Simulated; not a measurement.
Cell and atoms of amorphous Al$_{30}$O$_{33}$N$_{8}$:

```xyz
71
Lattice="9.2679 0.0853 -0.0054 0.0853 9.2358 -0.0282 -0.0054 -0.0282 9.3708" Properties=species:S:1:pos:R:3 pbc="T T T"
Al     5.5084     0.5882     8.2112
Al     6.9692     4.2989     7.1940
Al     5.9788     5.2401     1.4137
Al     4.0495     3.2468     8.4379
Al     8.6612     1.7865     7.7423
Al     8.2905     0.2971     0.4264
Al     4.8485     5.8117     6.4850
Al     0.1996     3.3310     5.4220
Al     8.4278     3.3135     2.1270
Al     2.2417     7.2425     8.5117
Al     6.6664     4.3365     4.1819
Al     5.6021     7.7969     3.5777
Al     3.1797     4.7773     0.9088
Al     8.2972     7.6232     3.4051
Al     7.6898     6.3360     5.6960
Al     8.9896     6.3717     1.0601
Al     0.6956     4.2641     8.8665
Al     6.8290     7.2794     8.6072
Al     3.0183     0.7313     3.6394
Al     2.0000     3.5301     3.6089
Al     6.7248     0.8336     5.2813
Al     3.8791     5.9108     3.6006
Al     2.5671     1.0775     6.8115
Al     4.1246     7.8729     1.1126
Al     0.4968     1.1961     2.8452
Al     0.4396     8.9295     5.6857
Al     4.6394     3.0628     5.3019
Al     3.2336     7.8267     5.7231
Al     2.2607     1.2918     0.2347
Al     1.0038     6.1386     4.3841
O      3.2831     2.4888     4.2743
O      2.8376     4.7322     2.6470
O      6.9787     6.3876     3.9925
O      8.6280     8.1963     1.6846
O      8.2083     8.2945     8.4742
O      8.3493     1.0271     6.0748
O      2.1356     1.4426     2.0840
O      1.1756     2.1868     6.5160
O      6.8550     4.0573     2.4607
O      1.7898     8.6230     6.8820
O      8.5350     3.6119     7.9221
O      3.3573     6.6522     7.0970
O      4.2937     8.9370     2.7541
O      5.7808     0.1911     6.5559
O      0.5166     1.0919     9.0008
O      7.0821     1.4249     8.7120
O      3.2740     6.4094     0.3450
O      6.1640     2.4289     4.6843
O      2.5473     6.9301     4.2905
O      8.3646     1.5472     1.7806
O      6.9992     8.9206     3.8778
O      7.2327     6.1122     0.5290
O      4.8603     4.1603     0.5057
O      5.4649     8.3243     9.2431
O      3.4018     0.3253     5.3879
O      9.1719     4.4388     1.0443
O      0.1740     6.1592     2.8339
O      4.7965     7.1455     5.0839
O      0.7848     6.1315     8.8845
O      4.8780     4.7123     4.5677
O      2.6558     8.6992     0.2566
O      1.5111     4.5775     5.0695
O      1.1309     0.1730     4.1149
N      3.7525     1.4162     8.2480
N      2.3382     3.5332     9.1668
N      0.2751     2.8658     3.5966
N      7.8927     4.4301     5.5535
N      4.9903     6.5575     2.2749
N      9.0867     7.3878     5.2018
N      6.5588     6.1611     7.1617
N      5.0249     3.8759     6.9856
```

Method: PBE, scalar-relativistic without spin-orbit coupling (plane waves to 420 eV, PAW).

It comes from a melt-quench run on a machine-learned potential (CHGNet), relaxed afterwards by DFT. O and N atoms were pushed apart under 1.9 Å during the dynamics, to hinder bonds among them. The hot cell started wider than the set density and was brought back towards it in steps. It is the lowest in DFT energy of 2 quenches. It is a model cell: composition and starting density were chosen by hand, and all elements were melted together. No dispersion term was used. A short ab initio anneal came between quench and relaxation. Its density started from a set value of 3.00 and ended at 3.00 g/cm³. The simulated quench (nominally 290 K/ps over its main leg) is rapid and tends to freeze in more defects than a deposited or slowly cooled glass has. Values belong to this one cell and scatter from quench to quench. The volume was held where the preparation left it and the shape relaxed, at a PBE pressure of 1.7 GPa. Stress components on the final sampling reach 1.7 GPa.

Bonds are counted up to Al-Al 2.66 Å, Al-O 2.34 Å, Al-N 2.46 Å, O-O 1.58 Å, O-N 1.64 Å, N-N 1.70 Å. Two cations that share two anions don't count as bonded, nor two that share one unless they lie closer than Al-Al 2.59 Å.

### Question
Give the coordination numbers, mean bond lengths and angles.

### Answer

The mean coordination of Al by anions is 4.43 (17 with 4, 13 with 5) and the mean coordination of O is 3.06 (2 with 2, 27 with 3, 4 with 4). The mean coordination of N comes out as 4.00 (8 with 4) and the mean Al-O bond comes out as 1.856 Å (spread 0.098 Å, 101 counted). The mean Al-N bond is 1.902 Å (spread 0.092 Å, 32 counted) and the bond angle at Al comes out as mean 107.4°, spread 21.3°. The bond angle at O is mean 114.9°, spread 19.1° and the bond angle at N is mean 108.6°, spread 15.8°.

### Question
List the pairs of like atoms that count as bonded by the rules above.

### Answer
There are none by these rules.
